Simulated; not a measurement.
Consider NaCl in the rock salt structure (space group Fm-3m, No. 225).

```
CELL_PARAMETERS angstrom
      0.00000     2.80101     2.80101
      2.80101     0.00000     2.80101
      2.80101     2.80101     0.00000
ATOMIC_POSITIONS crystal
  Na 0.00000 0.00000 0.00000
  Cl 0.50000 0.50000 0.50000
```

The other end (x = 1) is LiCl in the rock salt structure (space group Fm-3m, No. 225): 16.23 Å³/atom, gap 6.35 eV.

Computed with PBEsol, spin-orbit coupling left out.

Base values:

The band gap is 5.01 eV. The electron mass is 0.39 mₑ (at Γ).

Perturbation: Li replaces 75.0 % of the Na, ordered in a cell of 8 atoms (starting symmetry Pm-3m) and fully relaxed.

Tabulated Pauling electronegativity and covalent radius: Na 0.93, 1.66 Å; Li 0.98, 1.28 Å.

Starting cell:

```yaml
crystal:
  lattice:
    - [-5.20907, 0.00000, 0.00000]
    - [0.00000, -5.20907, 0.00000]
    - [0.00000, 0.00000, 5.20907]
  atoms:
    - { symbol: Li, position: [0.00000, 0.00000, 0.00000] }
    - { symbol: Na, position: [0.50000, 0.00000, 0.50000] }
    - { symbol: Li, position: [0.00000, 0.50000, 0.50000] }
    - { symbol: Li, position: [0.50000, 0.50000, 0.00000] }
    - { symbol: Cl, position: [0.50000, 0.50000, 0.50000] }
    - { symbol: Cl, position: [0.00000, 0.50000, 0.00000] }
    - { symbol: Cl, position: [0.50000, 0.00000, 0.00000] }
    - { symbol: Cl, position: [0.00000, 0.00000, 0.50000] }
```

What happens to the band gap, mixing energy, electron mass and deviation of the volume from the linear?

The band gap rises by 0.80 eV (5.01 eV → 5.81 eV); the mixing energy amounts to +33 meV/atom; the electron mass changes from 0.39 mₑ (at Γ) to 0.44 mₑ (at Γ); the deviation of the volume from the linear (Vegard-type) interpolation is +1.4 %.

These are small ordered cells, not random alloys; other orderings at the same x differ. Masses are band curvatures over ±0.01 Å⁻¹ around the edge. No phonon test of stability was made.
